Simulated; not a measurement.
Here is the system:

```
CELL_PARAMETERS angstrom
      0.01522     2.74639     2.74639
      2.74639     0.01522     2.74639
      2.74639     2.74639     0.01522
ATOMIC_POSITIONS crystal
  Al 0.99958 0.99958 0.99958
  P  0.75042 0.75042 0.75042
```

Computed with PBEsol with spin-orbit coupling, rigid bands (plane waves, PAW). Condition of this run: uniaxial stress along [111] of -1 GPa (compression positive) (the target of the relaxation). How the cell was made: cell and atoms relaxed with PBEsol, then loaded as said.

**Question.** What conductivity effective mass do dilute electrons have at 300 K?

**Answer.** 0.33 mₑ.

**Question.** Predict the hole conductivity mass (n e² τ/σ) at 300 K, with σ averaged over directions. Along which direction are holes heaviest?

**Answer.** 0.66 mₑ from the averaged σ. The mass depends strongly on direction: holes are heavier along [111], the stress axis, than across it.

**Question.** And the band gap?

**Answer.** 1.42 eV at this level; semilocal functionals usually fall short of the measured gap.

Rigid bands, one relaxation time for all states, no polarons.
